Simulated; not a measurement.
monolayer 1H MoTe2 under biaxial strain, in the program (plane waves at 420 eV, PAW): atoms relaxed with PBE at each strain, HSE06 single points on those structures. Levels are read on the runs' k-meshes and count down from the vacuum level; no spin-orbit coupling.

```
MoTe2
1.0
    3.55513     0.00000     0.00000
   -1.77756     3.07883     0.00000
    0.00000     0.00000    23.00000
Mo Te
1 2
Direct
  0.33333   0.66667   0.50000
  0.66667   0.33333   0.57860
  0.66667   0.33333   0.42140
```

```tsv
strain (%)	energy cost, PBE (eV a cell)	thickness (Å)	valence edge, PBE (eV)	conduction edge, PBE (eV)	valence edge, HSE06 (eV)	conduction edge, HSE06 (eV)
-4	0.121	3.73	4.67	3.58	…	…
-2	0.029	3.67	4.78	3.56	5.12	3.45
+0	0.000	3.62	4.87	3.79	5.20	3.70
+2	0.027	3.56	4.96	4.04	5.29	3.99
+4	0.104	3.52	5.07	4.26	…	4.25
+6	…	3.47	5.03	4.46	5.42	4.48
```

Problem. Some entries are withheld; supply them.

Solution. 
- -4, valence edge, HSE06 (eV): 5.05
- -4, conduction edge, HSE06 (eV): 3.46
- +4, valence edge, HSE06 (eV): 5.39
- +6, energy cost, PBE (eV a cell): 0.225

The program is an electronic-structure code.
